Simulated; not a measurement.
Ni (Fm-3m): band-structure transport figures

Given:

```
CELL_PARAMETERS angstrom
      0.00000     1.73096     1.73096
      1.73096     0.00000     1.73096
      1.73096     1.73096     0.00000
ATOMIC_POSITIONS crystal
  Ni 0.00000 0.00000 0.00000
```
The run started spin-polarised and ended ferromagnetic, with 0.73 μB per cell.

All values below come from r2SCAN, rigid bands (plane waves, PAW, scalar-relativistic). Condition of this run: functional r2SCAN on the same cell. Geometry: cell and atoms relaxed with PBEsol.

| Item | Result |
|---|---|
| density of states at the Fermi level | 1.15 states/(eV·cell), both spins |
| bare Sommerfeld coefficient | 2.7 mJ/(mol of atoms·K²) |
| Drude plasma energy | 7.9 eV |
| root-mean-square Fermi velocity | 4.6e5 m/s |
| resistivity times τ | 7.9 ×10⁻²² Ω·m·s |
| resistivity times mean free path | 4.4 ×10⁻¹⁶ Ω·m² |
| spin polarisation of the density of states | -0.75 |
| spin polarisation of the conductivity (equal τ) | 0.14 |

A metal at this level (no band gap); rigid bands, thermally averaged at 300 K, both spins. The ferromagnetic order is imposed at its 0 K moment, whatever the Curie temperature. Spin-orbit coupling is left out. τ is one relaxation time for all states; the product of resistivity and mean free path takes one path for all states instead.
